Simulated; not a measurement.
By hand: formation energy of B4C (Cm) from the elements

Subject: the formation energy of B4C (Cm) from the elements. Reaction: C (graphite) + 4 B (R-3m) → B4C (Cm). A negative value means that the right-hand side lies lower. The value is per atom of the solid.

B4C (Cm), 15 atoms in the cell; this is a cell whose start was taken from, or built on, an entry of a structure database, and that this text hasn't matched to a measured one. Conventional cell: a = 8.7197 Å, b = 5.5726 Å, c = 5.0224 Å, α = γ = 90.00°, β = 118.75°.

The program with PAW potentials; structures come from PBE+D3(BJ) relaxations, nuclei static, no net charge. The program runs with its PAW set soft_1. Other levels take these structures. The lattices are those relaxed with PBE+D3(BJ), so at other levels the solids can be strained, which adds to the spread. A dispersion term (D3(BJ), or D4 for r2SCAN) was computed beside these levels and is taken off wherever the name lacks it.

Total energies of the cells in eV, at zero smearing width. They compare only within one column; the weights balance every element.

```
cell          atoms  weight          PBE         RPBE
------------  -----  ------  -----------  -----------
B4C (Cm)         15    +4/3  -2625.30578  -2642.15357
C (graphite)      4      −1  -1003.71747  -1008.87321
B (R-3m)         12    −4/3  -1870.96419  -1884.00374
```

PBE: 4/3 × (-2625.30578) − (-1003.71747) − 4/3 × (-1870.96419) = -2.071 eV; dividing by 20 atoms gives -0.10 eV/atom.

RPBE: 4/3 × (-2642.15357) − (-1008.87321) − 4/3 × (-1884.00374) = -1.993 eV; dividing by 20 atoms gives -0.10 eV/atom.

What follows from the PBE value: A formula unit of B4C has 5 atoms, so it forms with -0.1036 × 5 = -0.518 eV, or -50.0 kJ/mol at 96.485 kJ/mol per eV.
